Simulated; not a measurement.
Start from WGe in the rock salt structure (space group Fm-3m, No. 225; a = 5.098 Å; a hypothetical phase, not in the database extracts checked).

Modification: a hydrostatic pressure of 9 GPa.

Levels (PAW, earlier PAW set): PBEsol (420 eV, no SOC); r2SCAN (500 eV, spin-orbit coupling left out).

The geometry is relaxed with PBEsol.

| Property | Result |
|---|---|
| PBEsol pressure | 9.0 GPa |

With r2SCAN at the same geometry, the pressure rises by 3.1 GPa (9.0 GPa → 12.1 GPa).

Single points use the geometry relaxed with PBEsol. Their cutoffs differ, which shifts pressures a little. Load acts through the strain it causes; cell and atoms are relaxed under it. Whether these cells are dynamically stable was not tested. Competing high-pressure phases were not computed. All final runs are without spin polarisation.
